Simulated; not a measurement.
Unnamed-code run on SrHfO3 (I4/mcm, 10 atoms in the cell): self-consistent single point.

Computed with PBEsol, default PAW files made with PBE (plane waves; the unnamed code).

```
SrHfO3
1.0
   -2.82561     2.82561     4.07755
    2.82561    -2.82561     4.07755
    2.82561     2.82561    -4.07755
Sr Hf O
2 2 6
Direct
  0.25000   0.75000   0.50000
  0.75000   0.25000   0.50000
  0.50000   0.50000   0.00000
  0.00000   0.00000   0.00000
  0.69841   0.19841   0.89682
  0.30159   0.80159   0.10318
  0.19841   0.30159   0.50000
  0.80159   0.69841   0.50000
  0.75000   0.75000   0.00000
  0.25000   0.25000   0.00000
```

Reference input (self-consistent single point, DFT, PBE0, plane waves, default PAW files made with PBE): basis.ecutwfc = 420 eV; kpoints.mp_grid.grid = 3 3 3; hamiltonian.xc = pbe0; hamiltonian.pseudopotentials = {kind: paw} (the program's default PAW files); scf.occupations.method = fermi_dirac; scf.occupations.width = 0.01 eV. This run's input differs from it in these lines:

Unnamed-code input:
```diff
@@ -22,3 +22,3 @@
 hamiltonian:
-  xc: pbe0
+  xc: pbesol
   pseudopotentials: { kind: paw }
```

The program printed (abridged):

```
SCF iter   1: F=—  HF=-41564.272297 eV  |F-HF|=—  |Δ(HF+E_count)|=         —  Δρ=1.67e-2  dr2=3.02e-1  ethr=1.77e-3  ⟨swp⟩=7.8  Hψ=1613  notcnv=0  defer=2
all-band conjugate gradients solve this SCF's bands
preconditioner: auto → Resta (q_TF=auto, 2.645 Å⁻¹)
SCF iter   2: F=—  HF=-41564.200031 eV  |F-HF|=—  |Δ(HF+E_count)|=   7.23e-2  Δρ=3.03e-3  dr2=4.94e-3  ethr=2.80e-4  ⟨swp⟩=2.7  Hψ=749  notcnv=0  defer=28
   [... lines left out ...]
SCF iter   5: F=—  HF=-41564.199516 eV  |F-HF|=—  |Δ(HF+E_count)|=   4.83e-5  Δρ=1.11e-4  dr2=1.24e-5  ethr=2.61e-7  ⟨swp⟩=2.5  Hψ=733  notcnv=0  defer=28
SCF iter   6: F=—  HF=-41564.199547 eV  |F-HF|=—  |Δ(HF+E_count)|=   3.08e-5  Δρ=3.75e-5  dr2=2.38e-6  ethr=1.15e-8  ⟨swp⟩=2.0  Hψ=686  notcnv=0  defer=28
SCF iter   7: F=—  HF=-41564.199547 eV  |F-HF|=—  |Δ(HF+E_count)|=   2.15e-7  Δρ=1.84e-5  dr2=3.60e-7  ethr=2.21e-9  ⟨swp⟩=2.0  Hψ=626  notcnv=0  defer=28
SCF iter   8: F=-41564.199547 eV  HF=-41564.199547 eV  |F-HF|=5.06e-8  |Δ(HF+E_count)|=   4.12e-8  Δρ=8.21e-6  dr2=7.72e-8  ethr=9.26e-11  ⟨swp⟩=12.2  Hψ=1881  notcnv=0
SCF 1 converged in 8 iterations: F = -41564.199547 eV  dr2 = 7.72e-8
Free energy (F): -41564.199547 eV
Internal energy: -41564.199547 eV  (E = F + TS)
E sigma→0 (E₀):  -41564.199547 eV
Fermi energy:    13.619449 eV
--- Forces (eV/Å), atoms counted from 1 ---
  atom   1  Sr     0.00000000    -0.00000000     0.00000000
  atom   2  Sr     0.00000000     0.00000000     0.00000000
  atom   3  Hf     0.00000000     0.00000000    -0.00000000
  atom   4  Hf     0.00000000    -0.00000000    -0.00000000
  atom   5  O     -0.19689228    -0.19689228     0.00000000
  atom   6  O      0.19689228     0.19689228     0.00000000
  atom   7  O      0.19689228    -0.19689228     0.00000000
  atom   8  O     -0.19689228     0.19689228     0.00000000
  atom   9  O     -0.00000000     0.00000000     0.00000000
  atom  10  O      0.00000000    -0.00000000     0.00000000
--- Stress (GPa, compression-positive) ---
        7.735303       0.000000       0.000000
        0.000000       7.735303      -0.000000
        0.000000       0.000000       7.751859
  P = ⅓ Tr σ = 7.7408 GPa (77.408 kbar)
  The stress holds the Pulay correction. Without it, at fixed plane waves, as pw.x and ABINIT print it: P = 7.1346 GPa
```

The run converged in 8 iterations. Against the reference run the pressure goes from 10.09 to 7.74 GPa, the largest force goes from 0.242 to 0.278 eV/Å and the gap on the mesh goes from 6.599 to 4.111 eV.

The starting cell comes from a database of computed structures (which also holds hypothetical and non-ambient phases and stackings), without a prior relaxation at this level. Its lattice was rescaled by a random factor within 2.5 % of one. Spin-orbit coupling is off. With a pressure of about 8 GPa the cell is away from its equilibrium volume at this level. The unnamed code's pressure includes its estimate of the finite-basis (Pulay) stress. Without the estimate this run gives 7.13 GPa.
